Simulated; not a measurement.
# Pressure series in Bi2Te3

The parent structure is Bi$_{2}$Te$_{3}$ in the Bi2Te3 type structure (space group R-3m, No. 166; a = 4.315 Å, c = 29.619 Å (hexagonal axes)).

Cell and atoms are relaxed at each pressure.

Levels (PAW): PBEsol-D3(BJ) (420 eV, no spin-orbit coupling); r2SCAN (500 eV, no SOC).

Band gaps by level, all at the geometries relaxed with PBEsol-D3(BJ):

| case | PBEsol-D3(BJ) | r2SCAN |
|---|---|---|
| base | 0.18 eV | 0.44 eV |
| pressure 3 GPa | 0.18 eV | … |
| pressure 7 GPa | zero | zero |
| pressure 15 GPa | zero | zero |

Q: Some entries are withheld; estimate them.

A: 
- pressure 3 GPa, r2SCAN: 0.25 eV

Single points use the geometry relaxed with PBEsol-D3(BJ). The mesh was chosen for an insulator and is coarse for the gapless case. From pressure 15 GPa on, the axis ratios lie over 15 % from the base's, so the cell there is far from its starting form. With Bi and Te present, leaving out spin-orbit coupling can change the band edges. Load acts through the strain it causes; cell and atoms are relaxed under it. Stability against distortions was not tested. Competing high-pressure phases were not computed. The final runs are not spin-polarised. A zero or small gap of Bi2Te3 can be the functional's error rather than a property of the material.
